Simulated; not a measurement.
A structure of (Mg,Cd)S alloy cell Cd3MgS4 (rock salt start) off equilibrium:

```yaml
crystal:
  lattice:
    - [0.00000, 5.44415, 5.44415]
    - [5.44477, -0.00033, 5.44448]
    - [5.44477, 5.44448, -0.00033]
  atoms:
    - { symbol: Cd, position: [0.00000, 0.00000, 0.00000] }
    - { symbol: Cd, position: [0.00000, 0.00000, 0.50000] }
    - { symbol: Cd, position: [0.00000, 0.50000, 0.00000] }
    - { symbol: Cd, position: [0.00000, 0.50000, 0.50000] }
    - { symbol: Cd, position: [0.50000, 0.00000, 0.00000] }
    - { symbol: Mg, position: [0.50000, 0.00000, 0.50000] }
    - { symbol: Mg, position: [0.50000, 0.50000, 0.00000] }
    - { symbol: Cd, position: [0.50000, 0.50000, 0.50000] }
    - { symbol: S, position: [0.26146, 0.25000, 0.25000] }
    - { symbol: S, position: [0.25587, 0.24413, 0.74413] }
    - { symbol: S, position: [0.25587, 0.74413, 0.24413] }
    - { symbol: S, position: [0.26146, 0.75000, 0.75000] }
    - { symbol: S, position: [0.73854, 0.25000, 0.25000] }
    - { symbol: S, position: [0.74413, 0.25587, 0.75587] }
    - { symbol: S, position: [0.74413, 0.75587, 0.25587] }
    - { symbol: S, position: [0.73854, 0.75000, 0.75000] }
```

Calculation: PBE (plane waves to 420 eV, PAW). Scalar-relativistic, without spin–orbit coupling. Its k-point mesh 4×4×4, Fermi–Dirac width 0.01 eV.

Problem. What forces act on the atoms (eV/Å, in the order given), and what is the pressure?

Solution. 
```
atom      Fx      Fy      Fz
----  ------  ------  ------
Cd1    0.000   0.000   0.000
Cd2    0.000   0.000   0.000
Cd3    0.000   0.000   0.000
Cd4    0.000   0.000   0.000
Cd5    0.000   0.000   0.000
Mg6    0.000   0.000   0.000
Mg7    0.000   0.000   0.000
Cd8    0.000   0.000   0.000
S9     0.000  -0.140  -0.140
S10    0.141   0.000   0.000
S11    0.141   0.000   0.000
S12    0.000  -0.140  -0.140
S13    0.000   0.140   0.140
S14   -0.141   0.000   0.000
S15   -0.141   0.000   0.000
S16    0.000   0.140   0.140
```

Pressure: -0.30 GPa.
